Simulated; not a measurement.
**2 layers of Sb2Te3, started at parallel, shifted by (2/3,1/3) (facing atoms over hollows or bridges)**

Levels used, each named beside its values: PBE+D3(BJ) (plane waves to 420 eV, PAW); HSE06 (plane waves to 420 eV, PAW). Geometries and values that name no level are of the first. Spin–orbit coupling is left out; with elements this heavy it can move edges by tenths of an eV. Its k-point mesh 9×9×1, Fermi–Dirac width 0.01 eV. HSE06 ran on meshes of its own (6×6×1); its edges and gaps are taken over the mesh and over extra points off it, mostly where PBE has its edges. A dipole correction is on.

gap between facing atomic planes: 2.63 Å
step of the vacuum level across the stack (top less bottom): 0.00 eV
interaction energy of the frozen layers: -29.6 meV/Å²
interaction energy without the D3 term at this geometry: +0.8 meV/Å²
PBE gap over the mesh and listed points off it: 0.43 eV, direct
valence and conduction edges under the vacuum level of the lower face: 4.64 and 4.21 eV
HSE06 gap at the same geometry: 0.66 eV

```xyz
10
Lattice="4.2414 0.0000 0.0000 -2.1207 3.6732 0.0000 0.0000 0.0000 35.9000" Properties=species:S:1:pos:R:3 pbc="T T T"
Te     0.0000     2.4488     9.2315
Sb     2.1207     1.2244    10.9449
Te     0.0000     0.0000    12.9260
Sb     0.0000     2.4488    14.9023
Te     2.1207     1.2244    16.6336
Te     0.0000     0.0000    19.2665
Sb     0.0000     2.4488    20.9977
Te     2.1207     1.2244    22.9740
Sb     0.0000     0.0000    24.9551
Te     0.0000     2.4488    26.6685
```
